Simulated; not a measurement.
**CsPbCl3, pressure series**

Start from CsPbCl$_{3}$ in the cubic perovskite structure (space group Pm-3m, No. 221; a = 5.6188 Å).

Cell and atoms are relaxed at each pressure.

The values are results of an electronic-structure code, PBEsol, PAW, cutoff 420 eV, no SOC, not measurements.

| variant | lattice parameter a | hole mass |
|---|---|---|
| base | 10.618 bohr | 0.17 mₑ (at R) |
| pressure −2 GPa | 10.984 bohr | 0.23 mₑ (at R) |
| pressure −1 GPa | 10.776 bohr | 0.20 mₑ (at R) |
| pressure 0.3 GPa | 10.576 bohr | 0.17 mₑ (at R) |
| pressure 0.7 GPa | ? | ? |
| pressure 1.5 GPa | 10.431 bohr | 0.15 mₑ (at R) |
| pressure 3 GPa | 10.283 bohr | 0.12 mₑ (at R) |
| pressure 5 GPa | 10.125 bohr | 0.097 mₑ (at R) |
| pressure 7.5 GPa | 9.962 bohr | 0.069 mₑ (at R) |
| pressure 10 GPa | 9.827 bohr | 0.043 mₑ (at R) |

**Question.** Some entries are withheld; estimate them.

**Answer.** 
- pressure 0.7 GPa, lattice parameter a: 10.525 bohr
- pressure 0.7 GPa, hole mass: 0.16 mₑ (at R)

Spin-orbit coupling, missing from the scalar runs, can matter with Pb. The levels and masses belong to the bands next to the band gap. Load acts through the strain it causes; cell and atoms are relaxed under it. Masses are band curvatures over ±0.01 Å⁻¹ around the edge. Stability against distortions was not tested. Competing high-pressure phases were not computed. Many cubic perovskites are stable only at high temperature; tilts and polar distortions were not tested. This is not the structure that CsPbCl3 has at room temperature and ambient pressure.
